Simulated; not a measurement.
Start of a relaxation of Zr-slab on GaN-ML (a run towards one local minimum of the spacing) (facing Zr atop Ga, held by symmetry; GaN-ML a predicted or substrate-bound sheet, here free; layers strained to one cell):

```xyz
6
Lattice="3.2070 0.0000 0.0000 -1.6035 2.7774 0.0000 0.0000 0.0000 28.7800" Properties=species:S:1:pos:R:3 pbc="T T T"
Ga     0.0000     1.8516     9.0000
N      1.6035     0.9258     9.0000
Zr     0.0000     1.8516    12.1000
Zr     1.6035     0.9258    14.6600
Zr     0.0000     1.8516    17.2200
Zr     1.6035     0.9258    19.7800
```

Method: PBE+D3(BJ) (plane waves to 420 eV, PAW). No spin–orbit coupling. Its k-point mesh 15×15×1, Fermi–Dirac width 0.05 eV. A dipole correction is on.

Held fixed: the whole cell; x and y of atoms 5, 6 are held; free forces relaxed under 0.012 eV/Å.

Question: What does it relax into, and how much energy is released?

Answer: The energy falls by 0.119 eV, and the end has space group P3m1, which the start had and the run cannot lower; the largest move of an atom within the cell is 0.206 Å (N2).

```xyz
6
Lattice="3.2070 0.0000 0.0000 -1.6035 2.7774 0.0000 0.0000 0.0000 28.7800" Properties=species:S:1:pos:R:3 pbc="T T T"
Ga     0.0000     1.8516     8.8614
N      1.6035     0.9258     8.7943
Zr     0.0000     1.8516    12.2911
Zr     1.6035     0.9258    14.7060
Zr     0.0000     1.8516    17.3426
Zr     1.6035     0.9258    19.7647
```
